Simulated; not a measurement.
# Ce: K on a Ce site, symmetric start

The reference is a 12-atom supercell of Ce in the fcc (Cu type) structure (space group Fm-3m, No. 225; a = 4.7321 Å) at its relaxed geometry.

Modification: a neutral K on a Ce site, symmetric start, atoms relaxed at fixed cell.

Calculations: PBE, no SOC. Γ-centred 6×4×6 mesh, Fermi–Dirac width 0.05 eV.

The energy gained by relaxation is 0.04 eV and the largest displacement of a host atom from its site in the perfect cell amounts to 0.07 Å. The mean distance from the defect site to its nearest host atoms goes up by 0.03 Å, from 3.35 Å to 3.38 Å.

Other magnetic orders, which the real material may have, were not ruled out. The 4f electrons are in the valence with no U and their state was not checked, so volumes and moments can be off. In so small a cell the defect repeats every few ångströms: this is an ordered compound, not a dilute defect. The defect started on the symmetric site and kept its symmetry, so it may sit on a saddle. Starting moments died away, wholly or in part, for K on a Ce site and the base; another magnetic solution may exist. Spin-polarised in the final run: K on a Ce site; the other runs are not. The defect cell is spin-polarised and ends with 0.0 μB.
